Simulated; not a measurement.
Cell and atoms of molten Al₂₈O₄₂H: The frame is taken from the liquid, at a set temperature of 3000 K (mean kinetic temperature of the stretch 3232 K), run with the CHGNet potential and a short-range wall. O atoms were pushed apart under 1.9 Å during the dynamics, to hinder bonds among them. The volume is set by the preparation, not predicted. It is a model cell: composition and starting density were chosen by hand, and all elements were melted together. Formal charges leave 1 electron over. Levels lie close to the Fermi energy in this frame, and no moments were tried. The stretch lasted under a few ps.

```
Al28HO42
1.0
    9.16418     0.00000     0.00000
    0.00000     9.16418     0.00000
    0.00000     0.00000     9.16418
Al O H
28 42 1
Direct
  0.55679   0.36346   0.77202
  0.39020   0.11024   0.90800
  0.76919   0.08835   0.92065
  0.20724   0.79644   0.89258
  0.94574   0.04224   0.48602
  0.61258   0.97354   0.66303
  0.46205   0.30106   0.54013
  0.36271   0.78512   0.45850
  0.56942   0.91545   0.10172
  0.64692   0.04843   0.38495
  0.55918   0.28714   0.18032
  0.23875   0.31546   0.05915
  0.91393   0.50583   0.43887
  0.95542   0.16135   0.15355
  0.85300   0.77814   0.88104
  0.25072   0.44631   0.36836
  0.21484   0.01102   0.62300
  0.71208   0.70260   0.43789
  0.33066   0.09634   0.30184
  0.76448   0.53841   0.10818
  0.07109   0.72109   0.57191
  0.98065   0.23486   0.86498
  0.47513   0.58506   0.03542
  0.82022   0.32475   0.64162
  0.13176   0.64934   0.19628
  0.17626   0.33436   0.70032
  0.47512   0.63535   0.67872
  0.89872   0.83571   0.17131
  0.87675   0.66616   0.54420
  0.70105   0.79544   0.75943
  0.98048   0.42581   0.78197
  0.39081   0.21894   0.72401
  0.84132   0.15138   0.76606
  0.38740   0.33968   0.26856
  0.73281   0.43213   0.79438
  0.41094   0.23055   0.03517
  0.42122   0.93473   0.22342
  0.25374   0.30918   0.50805
  0.53058   0.73165   0.53236
  0.05058   0.74465   0.35681
  0.90765   0.67422   0.08061
  0.15894   0.12860   0.19429
  0.13682   0.76224   0.06061
  0.71481   0.84330   0.27823
  0.65386   0.07689   0.07893
  0.58722   0.45968   0.08852
  0.02457   0.80609   0.78888
  0.62708   0.23563   0.60012
  0.36562   0.02426   0.52688
  0.28823   0.75504   0.68661
  0.28894   0.63920   0.35483
  0.94093   0.02796   0.28660
  0.07915   0.16233   0.66148
  0.15458   0.28844   0.88960
  0.50928   0.76313   0.99553
  0.49612   0.52545   0.83718
  0.93616   0.09785   0.99158
  0.50833   0.47966   0.60495
  0.27832   0.52306   0.07477
  0.82251   0.30366   0.10689
  0.06360   0.49829   0.30449
  0.77921   0.87511   0.00847
  0.14073   0.54402   0.58977
  0.61419   0.21396   0.34086
  0.77436   0.56937   0.31784
  0.75369   0.98560   0.53344
  0.23964   0.00225   0.85932
  0.55895   0.06452   0.80162
  0.89323   0.30409   0.47476
  0.11509   0.89997   0.52312
  0.87791   0.43349   0.81841
```

These are PBE, scalar-relativistic without spin-orbit coupling (plane waves to 420 eV, PAW) values and carry that method's errors. Sampling: the zone centre alone; Fermi-Dirac width 0.1 eV; no spin polarisation, though the count of electrons is odd. One k-point is coarse where levels lie close to the Fermi energy, as here: forces can move by some tenths of an eV/Å on a denser mesh.

Question: What static pressure (without the ions' kinetic part) does the frame have on this sampling and cutoff?

Answer: 6.18 GPa

Question: Predict the force on each atom.

Answer: 
| atom | Fx | Fy | Fz |
|---|---|---|---|
| Al1 | 0.17 | -1.01 | -1.08 |
| Al2 | 0.23 | -2.59 | -6.60 |
| Al3 | -5.50 | -3.25 | 1.74 |
| Al4 | -1.51 | 2.41 | -2.82 |
| Al5 | 1.07 | 0.16 | 0.11 |
| Al6 | 2.28 | -3.57 | 0.01 |
| Al7 | -2.10 | -0.44 | -0.78 |
| Al8 | -1.79 | 0.45 | -0.59 |
| Al9 | 1.42 | -3.83 | 0.06 |
| Al10 | 1.88 | -4.11 | -0.92 |
| Al11 | 0.21 | -0.16 | -2.58 |
| Al12 | 0.69 | 1.87 | 1.74 |
| Al13 | 3.15 | -1.12 | -2.02 |
| Al14 | 0.86 | 2.44 | 4.73 |
| Al15 | 1.49 | -2.07 | -4.55 |
| Al16 | -1.58 | 1.07 | 1.44 |
| Al17 | -1.39 | 2.53 | 6.93 |
| Al18 | 0.54 | 1.91 | 0.00 |
| Al19 | -1.56 | 0.11 | -0.60 |
| Al20 | 2.60 | -2.61 | 2.63 |
| Al21 | -1.18 | -1.25 | 1.12 |
| Al22 | 0.51 | -0.40 | -1.31 |
| Al23 | -5.52 | 1.29 | -3.69 |
| Al24 | -2.73 | -1.85 | 2.75 |
| Al25 | 0.87 | -1.97 | 3.75 |
| Al26 | 0.67 | 1.64 | -3.19 |
| Al27 | -1.75 | 2.25 | 5.27 |
| Al28 | -0.35 | 2.35 | 3.31 |
| O29 | -1.67 | -0.54 | 0.64 |
| O30 | -0.95 | 0.88 | -1.50 |
| O31 | 0.79 | -2.12 | -1.21 |
| O32 | -1.83 | 4.16 | 1.34 |
| O33 | -1.00 | 1.89 | -2.71 |
| O34 | -1.01 | -1.03 | 1.20 |
| O35 | 0.33 | -1.38 | -0.48 |
| O36 | 1.14 | 1.67 | 2.04 |
| O37 | -0.72 | 1.85 | 2.25 |
| O38 | 2.02 | 0.13 | -0.86 |
| O39 | 2.36 | 2.59 | -3.28 |
| O40 | -2.00 | 0.74 | -3.61 |
| O41 | -2.04 | -4.92 | -1.88 |
| O42 | 1.88 | 3.04 | -0.81 |
| O43 | 1.22 | 3.51 | -1.78 |
| O44 | -1.41 | 0.63 | 1.13 |
| O45 | -1.57 | 3.81 | 0.69 |
| O46 | 3.19 | -1.44 | 2.22 |
| O47 | 0.03 | -1.23 | 0.24 |
| O48 | 1.66 | 0.49 | 1.19 |
| O49 | 3.71 | -1.09 | -4.60 |
| O50 | 2.55 | -0.10 | 0.07 |
| O51 | 2.62 | 0.83 | -0.33 |
| O52 | -2.10 | -1.04 | 1.45 |
| O53 | 0.45 | -1.69 | -1.23 |
| O54 | 3.24 | 0.08 | 2.91 |
| O55 | -0.47 | 0.97 | 1.37 |
| O56 | -3.16 | 2.72 | 4.31 |
| O57 | 3.59 | -1.93 | -1.73 |
| O58 | -0.10 | -5.13 | -4.70 |
| O59 | 0.08 | -1.26 | 0.11 |
| O60 | 0.65 | 2.40 | 0.28 |
| O61 | 0.88 | -3.29 | -1.28 |
| O62 | -0.45 | 3.44 | 2.41 |
| O63 | -0.25 | -2.15 | -0.06 |
| O64 | -0.89 | 2.11 | -0.51 |
| O65 | -1.66 | -1.65 | -1.69 |
| O66 | 1.33 | 0.16 | -1.24 |
| O67 | 0.99 | -1.98 | -0.34 |
| O68 | 0.00 | 0.44 | 5.97 |
| O69 | 0.62 | 1.20 | -0.82 |
| O70 | -2.34 | 2.53 | -0.58 |
| H71 | -1.40 | 1.44 | 0.52 |
(forces in eV/Å)
